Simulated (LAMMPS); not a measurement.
LAMMPS 22 Jul 2025, classical MD, Vashishta (SiO.1990.vashishta): SiO2, 24000 atoms.

```yaml
task: MD, nve
potential: Vashishta, SiO.1990.vashishta
copies_of_the_repeat_unit: 10×10×10
shape (slab and sphere leave vacuum in the box): bulk
temperature: 1500 K
steps: 400
timestep: 1 fs
neighbor_skin: 2 Å
neigh_modify: every 1 delay 0 check yes
thermo: 100
newton: on (default)
atom_modify sort (bins of 2 Å where set): 1000 (default)
comm_style: brick (default)
box: 73.0 × 73.0 × 73.0 Å
start: generated ideal β-cristobalite lattice, warmed in an untimed run
compared_values: energy and forces of the first step, drift over the run
```

Machine: one whole node, Arm Neoverse V2, 96 cores on 1 socket, no SMT, 1 L3 cache group.

Wall times, medians of two to five repeats, each run alone on the node (launch to exit). Processes are pinned to neighbouring cores unless said otherwise. The build: PyPI wheel: MPICH, OPENMP and OPT packages; another build can shift the numbers. Scratch files lie in a memory file system. A preparatory run goes ahead and isn't timed.

Started as
```bash
# ahead of the timed run: OMP_NUM_THREADS=1 mpirun -np 48 lmp -in in.warm -log none -nocite
OMP_NUM_THREADS=1 mpirun -np 32 lmp -in in.lmp -log log.lammps -nocite
```
(32 ranks, skin = 2 Å, neigh_modify = every 1 delay 0 check yes) it takes 2.6 s and 11 neighbour list builds.

Predict the time once the run is changed to skin = 0.5 Å, neigh_modify = every 50 delay 0 check no.

About 2.2 s (3 runs within 1 %): 1.2× as fast. List entries an atom go from 441 to 304, Neigh from 0.063 to 0.036 s and Pair from 2.3 to 1.9 s. Neighbour list builds go from 11 to 8. At the first step, with a fresh list, the energy and the forces on 48 atoms are equal as printed. Over the run, the drift of the total energy rises from 0.006 to 0.16 meV an atom: between the unchecked builds, atoms move further than half the thin skin, so the list can miss pairs within the cutoff. The faster run is thus not a safe setting at this temperature.
